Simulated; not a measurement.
Take GaP in the zinc blende structure (space group F-43m, No. 216) as the base.

```cif
data_Ga4P4
_chemical_formula_sum 'P4 Ga4'
_space_group_name_H-M_alt 'F-43m'
_space_group_IT_number 216
_space_group_name_Hall 'F -4 2 3'
_cell_length_a 5.50603
_cell_length_b 5.50603
_cell_length_c 5.50603
_cell_angle_alpha 90.000
_cell_angle_beta 90.000
_cell_angle_gamma 90.000
loop_
_atom_site_label
_atom_site_type_symbol
_atom_site_symmetry_multiplicity
_atom_site_Wyckoff_symbol
_atom_site_fract_x
_atom_site_fract_y
_atom_site_fract_z
_atom_site_occupancy
P1 P 4 c 0.25000 0.25000 0.25000 1
Ga1 Ga 4 a 0.00000 0.00000 0.00000 1
```
(The calculation used a cell of 2 atoms; values per cell refer to that cell.)

All numbers come from PBE (PAW; 420 eV plane waves; spin-orbit coupling left out).

For the base:

| Property | Value |
|---|---|
| Hole mass | 0.098, 0.40, 0.40 mₑ (at Γ) |
| Density | 4.01 g/cm³ |
| Valley order | Γ 1.58 eV; L along ⟨111⟩ 1.58 eV; a point along ⟨100⟩, about 1.0 Å⁻¹ from Γ 1.64 eV |

Now apply this change: cell and atoms relaxed at a pressure of 22.5 GPa.

### Question
Predict the new hole mass, density and valley order.

### Answer
The hole mass (degenerate bands, along [100]) goes from 0.098, 0.40, 0.40 mₑ (at Γ) to 0.17, 0.31, 0.31 mₑ (at Γ); the density increases by 0.846 g/cm³, from 4.01 g/cm³ to 4.85 g/cm³; the valley order (the lowest conduction-band minima on the path, energy above the VBM, named in the base's zone) changes from Γ 1.58 eV; L along ⟨111⟩ 1.58 eV; a point along ⟨100⟩, about 1.0 Å⁻¹ from Γ 1.64 eV to a point along ⟨100⟩, about 1.0 Å⁻¹ from Γ 1.24 eV; L along ⟨111⟩ 2.16 eV; Γ 3.20 eV.

Load acts through the strain it causes; cell and atoms are relaxed under it. Masses are band curvatures over ±0.01 Å⁻¹ around the edge. No phonon test of stability was made. Tetrahedral semiconductors of this kind turn to denser phases somewhere between about 1 and 50 GPa; those were not computed, so compressed cells here can lie past the real transition.
